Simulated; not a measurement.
## PbO, response to strain

The reference is PbO (space group P4/nmm, No. 129).

```xyz
4
Lattice="3.9696 0.0000 0.0000 0.0000 3.9696 0.0000 0.0000 0.0000 4.7054" Properties=species:S:1:pos:R:3 pbc="T T T"
Pb     1.9848     0.0000     3.5261
Pb     0.0000     1.9848     1.1794
O      1.9848     1.9848     0.0000
O      0.0000     0.0000     0.0000
```

Cartesian axes are those of the cell as printed.

Strains are applied to the cell and any free atomic positions relax.

Level of theory: PBEsol-D3(BJ), no spin-orbit coupling.

Notes on the quantities. energy relative to the base: free energy F; pressure: mean of the normal stresses, compression positive.

```tsv
case	band gap	energy relative to the base	pressure	smallest direct gap	shortest interatomic distance
base	0.90 eV	0 meV/atom	0.00 GPa	1.97 eV	2.309 Å
uniaxial strain ε_xx = −3.00 %	0.67 eV	+4.5 meV/atom	2.04 GPa	1.84 eV	2.285 Å
uniaxial strain ε_xx = −2.40 %	0.72 eV	+2.8 meV/atom	1.60 GPa	1.87 eV	2.290 Å
uniaxial strain ε_xx = −1.80 %	0.76 eV	+1.6 meV/atom	1.18 GPa	1.89 eV	2.294 Å
uniaxial strain ε_xx = −1.20 %	0.81 eV	+0.7 meV/atom	0.78 GPa	1.92 eV	2.299 Å
```

With Pb present, leaving out spin-orbit coupling can change the band edges. No phonon test of stability was made.
